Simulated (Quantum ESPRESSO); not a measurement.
Troubleshooting Quantum ESPRESSO: a failed run on Te₂Rh (P-3m1, 3 atoms in the cell). The aim is a self-consistent single point with DFT, PBEsol, plane waves, GBRV 1.5 ultrasoft (PBESOL) pseudopotentials.

Cell that was meant: a = 3.9376 Å, b = 3.9376 Å, c = 5.5126 Å, α = 90.00°, β = 90.00°, γ = 120.00°.

Part of the input:

```fortran
 occupations = 'smearing'
 smearing = 'methfessel-paxton'
 degauss = 0.0099958
 nbnd = 12
/
&ELECTRONS
 conv_thr = 1.0e-11
```

Log, with long lists cut:

```
 %%%%%%%%%%%%%%%%%%%%%%%%%%%%%%%%%%%%%%%%%%%%%%%%%%%%%%%%%%%%%%%%%%%%%%%%%%%%%%
     Error in routine setup (1):
     too few bands
 %%%%%%%%%%%%%%%%%%%%%%%%%%%%%%%%%%%%%%%%%%%%%%%%%%%%%%%%%%%%%%%%%%%%%%%%%%%%%%

     stopping ...
```

Problem. From the messages shown, name the fault and mend the input.

Solution. The fault is too few bands; here the program stops on it instead of giving results. To fix it, raise the band count or leave it to the default. The program stopped before any SCF iteration.

An input that runs soundly differs in these lines (not the only fix; some lines may just follow from the change or write a value another way):
```diff
- nbnd = 12
```

With that input, the run converged in 12 iterations: free energy E − TS -3049.1289 eV; Fermi level (on the code's own zero) 9.42 eV; pressure -2.14 GPa; largest force (vector length) 0.121 eV/Å (DFT, PBEsol, plane waves, GBRV 1.5 ultrasoft (PBESOL) pseudopotentials).

On the sound input: the starting cell comes from a database of computed structures (which also holds hypothetical and non-ambient phases and stackings), without a prior relaxation at this level. Spin polarisation is off; with an odd number of electrons in the cell that forces a metal, and a magnetic state may lie lower.
